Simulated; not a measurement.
```xyz
16
Lattice="-3.4165 0.0001 -5.1907 3.4165 -0.0001 -5.1907 3.4166 -6.0769 0.0000" Properties=species:S:1:pos:R:3 pbc="T T T"
Lu     0.0000    -1.9384    -7.8793
Lu     0.0000    -1.9384    -2.6886
Al     1.7084    -5.1165    -7.7937
Al     1.7084    -5.1165    -2.6030
Al    -1.7082    -0.9603    -5.1983
Al     1.7082    -0.9604    -5.1983
Lu     0.0002    -4.1385    -5.2839
Lu     3.4166    -4.1385    -5.2839
N      0.0000    -1.9001    -5.6163
N      3.4164    -1.9002    -5.6163
N      1.7084    -5.2913    -5.9099
N      5.1248    -5.2914    -5.9099
N      1.7082    -0.7856    -3.3146
N      1.7082    -0.7856    -8.5053
N      3.4166    -4.1768    -3.0209
N      3.4166    -4.1768    -8.2116
```

Methods: PBE (plane waves to 420 eV, PAW); HSE06 (plane waves to 420 eV, PAW). Geometries and values that name no level are of the first. No spin–orbit coupling; PBE gaps are too small against experiment. Its k-point mesh 5×5×4, Fermi–Dirac width 0.01 eV. HSE06 ran on meshes of its own (3×3×3); its edges and gaps are taken over the mesh and over extra points off it, mostly where PBE has its edges.

**Question.** Give the composition and order of this alloy cell, and its volume, bond lengths and gap.

**Answer.** A 16-atom cell of (Al,Lu)N started in the wurtzite structure, site fractions Al 0.500, Lu 0.500, short-range order -0.33 in the first shell of the mixed sites (0 is random, a negative value favours unlike neighbours), space group Pmc2_1 at the end, an ordered arrangement that its symmetry holds.
| Item | Result |
|---|---|
| volume per atom | 13.47 Å³ |
| Lu–N bonds | 2.352 Å on average, from 2.154 to 2.928 (20) |
| Al–N bonds | 1.941 Å on average, from 1.885 to 1.994 (16) |
| PBE gap over the mesh and listed points off it | 2.01 eV |
| HSE06 gap (3×3×3 mesh) | 3.10 eV |
